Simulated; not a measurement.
## HfS2: isotropic strain −0.50 %

The parent structure is HfS₂ in the CdI2 type structure (space group P-3m1, No. 164; a = 3.547 Å, c = 5.577 Å; layered, stacked along the Cartesian z axis).

Now apply this change: every lattice vector is shortened by 0.50 %, atoms relaxed at fixed cell.

Method: PBEsol-D3(BJ), no spin-orbit coupling. Settings: 11×11×6 k-points, 0.05 eV Fermi–Dirac smearing.

| quantity | base | changed | shift |
|---|---|---|---|
| space group | P-3m1 (No. 164) | P-3m1 (No. 164) | – |
| energy relative to the base (free energy F) | 0 meV/atom | +0.8 meV/atom | +0.8 meV/atom |
| band gap | 0.45 eV | 0.36 eV | -0.083 eV |
| gap character | indirect, Γ → L | indirect, Γ → L | – |
| mean gap deformation potential ΔEg/Δln V | – | +5.6 eV | – |
| width of the top valence band | 2.39 eV | 2.44 eV | +0.056 eV |
| hole mass | 0.18 mₑ along c, 3.0 mₑ across (at Γ) | 0.17 mₑ along c, 2.3 mₑ across (at Γ) | – |
| valence-band top at Γ (three highest levels, from the VBM) | 0.00, -0.29, -0.29 eV | 0.00, -0.29, -0.29 eV | – |
| largest internal atomic displacement | – | 0.013 Å | – |

With Hf present, leaving out spin-orbit coupling can change the band edges. Masses are band curvatures over ±0.01 Å⁻¹ around the edge. Stability against distortions was not tested.
